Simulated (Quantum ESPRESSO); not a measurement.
Quantum ESPRESSO run on BeO (P3m1, 4 atoms in the cell): relaxation of the atoms.

Level of theory: PBE, PseudoDojo standard norm-conserving (PBE) pseudopotentials (plane waves; Quantum ESPRESSO).

The input file:

```fortran
&CONTROL
    calculation = 'relax'
    outdir = './out'
    pseudo_dir = './'
    forc_conv_thr = 1.9e-03
/
&SYSTEM
    ibrav = 4
    celldm(1) = 5.0869539901
    celldm(3) = 1.622222147225
    nat = 4
    ntyp = 2
    ecutwfc = 90
    occupations = 'smearing'
    smearing = 'fermi-dirac'
    degauss = 0.0036749
/
&ELECTRONS
    conv_thr = 1.0d-9
/
&IONS
/
ATOMIC_SPECIES
Be     9.0122  Be.upf
O     15.9990  O.upf
ATOMIC_POSITIONS {crystal}
Be    0.6666666667    0.3333333333    0.5343500000
Be    0.3333333333    0.6666666667    0.0000000000
O     0.6666666667    0.3333333333    0.8780000000
O     0.3333333333    0.6666666667    0.3780000000
K_POINTS {automatic}
8 8 5  0 0 0
```

Output (repeated stretches shortened):

```
     Self-consistent Calculation

     iteration #  1     ecut=    90.00 Ry     beta= 0.70

     total energy              =    -122.22999740 Ry
     estimated scf accuracy    <       0.55923883 Ry

     iteration #  2     ecut=    90.00 Ry     beta= 0.70

     total energy              =    -122.38963810 Ry
     estimated scf accuracy    <       0.28221712 Ry

     iteration #  3     ecut=    90.00 Ry     beta= 0.70

     total energy              =    -122.43966748 Ry
     estimated scf accuracy    <       0.00304439 Ry

   [... 6 blocks of this kind left out ...]

     iteration # 10     ecut=    90.00 Ry     beta= 0.70

     total energy              =    -122.44057579 Ry
     estimated scf accuracy    <          1.5E-09 Ry

     iteration # 11     ecut=    90.00 Ry     beta= 0.70
     End of self-consistent calculation

     the Fermi energy is     8.1161 ev

!    total energy              =    -122.44057580 Ry
     estimated scf accuracy    <          5.2E-11 Ry
     smearing contrib. (-TS)   =      -0.00000000 Ry
     internal energy E=F+TS    =    -122.44057580 Ry

     convergence has been achieved in  11 iterations

     Forces acting on atoms (cartesian axes, Ry/au):

     atom    1 type  1   force =     0.00000000    0.00000000   -0.14088164
     atom    2 type  1   force =     0.00000000    0.00000000    0.04513489
     atom    3 type  2   force =     0.00000000    0.00000000    0.05717986
     atom    4 type  2   force =     0.00000000    0.00000000    0.03856689

     Total force =     0.163223     Total SCF correction =     0.000002

     BFGS Geometry Optimization
   [... lines left out ...]
     the Fermi energy is     8.2100 ev
!    total energy              =    -122.45857833 Ry
     Total force =     0.001844     Total SCF correction =     0.000007
     bfgs converged in   4 scf cycles and   3 bfgs steps
     Final energy             =    -122.4585783287 Ry
   [... lines left out ...]

     File ./out/pwscf.bfgs deleted, as requested
Begin final coordinates

ATOMIC_POSITIONS (crystal)
Be               0.6666666667        0.3333333333        0.5089642164
Be               0.3333333333        0.6666666667        0.0088483625
O                0.6666666667        0.3333333333        0.8861199591
O                0.3333333333        0.6666666667        0.3864174620
End final coordinates

   JOB DONE.
```

The run converged. 

Summary of the result:
Free energy E − TS: -1666.1338 eV
Top of the valence band (on the code's own zero): 6.36 eV
Gap on the k-point mesh: 7.76 eV
Largest force (vector length): 0.039 eV/Å
Relaxation steps: 3

The starting cell has typed, rounded lattice constants, without a prior relaxation at this level. Its lattice was rescaled by up to half a per cent. For this run, on top of that: one atom moved by 0.15 angstrom. The relaxation keeps the symmetry of its start, so its end need not be a minimum.

Cost on one core of a shared machine: roughly 60 s.
